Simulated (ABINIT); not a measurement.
## Input and output of a self-consistent single point for Cs₃Sb (Fm-3m, 4 atoms in the cell) (ABINIT)

Method of the run: LDA (PW92), norm-conserving pseudopotentials (PseudoDojo nc-sr-04 LDA standard) (plane waves; ABINIT 10.0.3).

The input file:

```
# Cs3Sb, PseudoDojo nc-sr-04 LDA standard
pp_dirpath "./"
pseudos "Cs.upf, Sb.upf"
acell 3*1.0
rprim
        -0.0000000000    8.6921090048    8.6921090048
         8.6921090048   -0.0000000000    8.6921090048
         8.6921090048    8.6921090048   -0.0000000000
natom 4
ntypat 2
znucl 55 51
typat 1 1 1 2
xcart
         6.8994990000    6.8994990000    6.8994990000
         2.2998330000    2.2998330000    2.2998330000
         4.5996660000    4.5996660000    4.5996660000
         0.0000000000    0.0000000000    0.0000000000
      Angstrom
ecut 1143 eV
ixc 7
occopt 3
tsmear 0.02 eV
nband 28
kptopt 1
ngkpt 2 2 2
nshiftk 1
shiftk 0 0 0
nstep 60
tolvrs 1.0e-10
prtwf 0
prtden 0
prtvol 1
enunit 1
```

Log, with long lists cut:

```
 Symmetries : space group Fm -3 m (#225); Bravais cF (face-center cubic)

 -outvars: echo values of preprocessed input variables --------
            acell      1.0000000000E+00  1.0000000000E+00  1.0000000000E+00 Bohr
             ecut      4.20044789E+01 Hartree
           enunit           1
              ixc           7
         kptrlatt        2    0    0      0    2    0      0    0    2
          kptrlen      2.45849969E+01
            natom           4
            nband          28
            ngfft          72      72      72
             nkpt           3
            nstep          60
             nsym          48
           ntypat           2
           occopt           3
            rprim     -0.0000000000E+00  8.6921090048E+00  8.6921090048E+00
                       8.6921090048E+00 -0.0000000000E+00  8.6921090048E+00
                       8.6921090048E+00  8.6921090048E+00 -0.0000000000E+00
          spgroup         225
           tolvrs      1.00000000E-10
           tsmear      7.34986508E-04 Hartree
            typat      1  1  1  2
             xred      7.5000000000E-01  7.5000000000E-01  7.5000000000E-01
                       2.5000000000E-01  2.5000000000E-01  2.5000000000E-01
                       5.0000000000E-01  5.0000000000E-01  5.0000000000E-01
                       0.0000000000E+00  0.0000000000E+00  0.0000000000E+00
            znucl       55.00000   51.00000

== DATASET  1 ==================================================================

 Exchange-correlation functional for the present dataset will be:
  LDA: Perdew-Wang 92 LSD fit to Ceperley-Alder data - ixc=7
 Citation for XC functional:
  J.P.Perdew and Y.Wang, PRB 45, 13244 (1992)

 Real(R)+Recip(G) space primitive vectors, cartesian coordinates (Bohr,Bohr^-1):
 R(1)=  0.0000000  8.6921090  8.6921090  G(1)= -0.0575234  0.0575234  0.0575234
 R(2)=  8.6921090  0.0000000  8.6921090  G(2)=  0.0575234 -0.0575234  0.0575234
 R(3)=  8.6921090  8.6921090  0.0000000  G(3)=  0.0575234  0.0575234 -0.0575234
 Unit cell volume ucvol=  1.3134256E+03 bohr^3
 Angles (23,13,12)=  6.00000000E+01  6.00000000E+01  6.00000000E+01 degrees

 getcut: wavevector=  0.0000  0.0000  0.0000  ngfft=  72  72  72
         ecut(hartree)=     42.004   => boxcut(ratio)=   2.00761

12 -1012 3 -1 2328                            pspcod,pspxc,lmax,lloc,mmax
     nproj     2     2     2     2

12 -1012 2 -1 1418                            pspcod,pspxc,lmax,lloc,mmax
     nproj     2     2     2     0

   3.83295693E+03                                ecore*ucvol(ha*bohr**3)

_setup2: Arith. and geom. avg. npw (full set) are   17074.375   17074.307

--- !BeginCycle
solver: {iscf: 7, nstep: 60, nline: 4, wfoptalg: 0, }
tolerances: {tolvrs: 1.00E-10, }
...

     iter   Etot(hartree)      deltaE(h)  residm     vres2
 ETOT  1  -159.63232107947    -1.596E+02 5.805E-01 8.557E+01
 ETOT  2  -160.94590230896    -1.314E+00 1.015E-02 2.823E+03
 ETOT  3  -160.99081881418    -4.492E-02 7.930E-03 1.899E+03
 ETOT  4  -161.06936067364    -7.854E-02 2.535E-03 1.419E+02
 ETOT  5  -161.05510112910     1.426E-02 6.245E-04 4.713E+02
 ETOT  6  -161.07632389463    -2.122E-02 2.578E-04 3.588E+00
   [... 5 lines left out ...]
 ETOT 12  -161.07650771307    -7.702E-10 1.360E-07 6.908E-06
 ETOT 13  -161.07650771349    -4.150E-10 1.614E-07 2.035E-08
 ETOT 14  -161.07650771350    -8.669E-12 1.542E-08 6.786E-09
 ETOT 15  -161.07650771351    -7.248E-12 1.904E-08 1.391E-09
 ETOT 16  -161.07650771351    -4.150E-12 1.789E-09 8.243E-13

 At SCF step   16       vres2   =  8.24E-13 < tolvrs=  1.00E-10 =>converged.

 Cartesian components of stress tensor (hartree/bohr^3)
  sigma(1 1)=  4.43525803E-05  sigma(3 2)=  0.00000000E+00
  sigma(2 2)=  4.43525803E-05  sigma(3 1)=  0.00000000E+00
  sigma(3 3)=  4.43525803E-05  sigma(2 1)=  0.00000000E+00

 ----iterations are completed or convergence reached----

 reduced coordinates (array xred) for    4 atoms
       0.750000000000      0.750000000000      0.750000000000
       0.250000000000      0.250000000000      0.250000000000
       0.500000000000      0.500000000000      0.500000000000
       0.000000000000      0.000000000000      0.000000000000
 cartesian forces (eV/Angstrom) at end:
    1      0.00000000000000     0.00000000000000    -0.00000000000000
    2     -0.00000000000000     0.00000000000000     0.00000000000000
    3      0.00000000000000    -0.00000000000000    -0.00000000000000
    4      0.00000000000000    -0.00000000000000    -0.00000000000000
 frms,max,avg= 2.2721284E-29 4.9779839E-29   0.000E+00  0.000E+00  0.000E+00 e/A
 length scales=  1.000000000000  1.000000000000  1.000000000000 bohr
              =  0.529177208590  0.529177208590  0.529177208590 angstroms
 Fermi (or HOMO) energy (eV) =   4.38681   Average Vxc (eV)=  -8.39765
 Eigenvalues (   eV  ) for nkpt=   3  k points:
 kpt#   1, nband= 28, wtk=  0.12500, kpt=  0.0000  0.0000  0.0000 (reduced coord)
 -22.79044  -22.79044  -22.79044  -22.78672  -22.78672  -19.48490  -18.53257  -18.49151
  -6.35550   -6.35550   -6.35550   -5.50225   -5.50225   -5.50225   -5.07668   -5.07668
  -5.07668   -3.15890    3.73792    3.73792    3.73792    4.58367    5.14824    5.14824
   7.16097    7.16097    7.16097    8.95824
 prteigrs : prtvol=0 or 1, do not print more k-points.

--- !EnergyTerms
comment             : Components of total free energy in Hartree
kinetic             :  6.85705291576999E+01
hartree             :  3.80323628489987E+01
xc                  : -4.29463820308585E+01
Ewald energy        : -9.51826746885036E+01
psp_core            :  2.91829003303159E+00
local_psp           : -1.23568895298535E+02
non_local_psp       : -8.89973750622372E+00
internal            : -1.61076507484391E+02
'-kT*entropy'       : -2.29119545881121E-07
total_energy        : -1.61076507713510E+02
total_energy_eV     : -4.38311468222057E+03
band_energy         : -1.56718951634242E+01
...

-Cartesian components of stress tensor (GPa)         [Pressure= -1.3049E+00 GPa]
- sigma(1 1)=  1.30489774E+00  sigma(3 2)=  0.00000000E+00
- sigma(2 2)=  1.30489774E+00  sigma(3 1)=  0.00000000E+00
- sigma(3 3)=  1.30489774E+00  sigma(2 1)=  0.00000000E+00

 Calculation completed.
```

The run converged in 16 iterations.

The starting cell comes from a database of computed structures (which also holds hypothetical and non-ambient phases and stackings), without a prior relaxation at this level. Its lattice was rescaled by up to half a per cent.

Cost on one core of a shared machine: roughly 60 s.
